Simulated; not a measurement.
The reference is SnS in the GeS type structure (space group Pnma, No. 62; a = 11.155 Å, b = 4.000 Å, c = 4.261 Å). Axes: x, y, z lie along a, b, c of the conventional cell.

Calculations: unnamed code, PBE-D3(BJ), PAW, cutoff 420 eV, scalar-relativistic without spin-orbit coupling, earlier PAW set.

For the base:

* **Pressure**: 0.0 kbar
* **Shortest interatomic distance**: 2.642 Å
* **Band gap**: 0.70 eV
* **Smallest direct gap**: 0.85 eV
* **Gap character**: indirect, Γ–Z (83 % along) → Y–Γ (33 % along)

The change: tensile biaxial strain of 4.44 % in the plane normal to [001], as in epitaxy on a mismatched substrate; the out-of-plane cell vector and the atoms relax.

Q: How does this affect the pressure?

A: The pressure (mean of the normal stresses, compression positive) goes from zero to -14.3 kbar.

Q: Predict the new shortest interatomic distance.

A: The shortest interatomic distance drops by 0.020 Å to 2.622 Å.

Q: What happens to the band gap?

A: The band gap shrinks by 0.17 eV, from 0.70 eV to 0.53 eV.

Q: How does this affect the smallest direct gap?

A: The smallest direct gap rises by 0.08 eV to 0.93 eV.

Q: How does this affect the gap character?

A: The gap character becomes indirect, Y–Γ (33 % along) → Γ (base: indirect, Γ–Z (83 % along) → Y–Γ (33 % along)).

Stability against distortions was not tested.
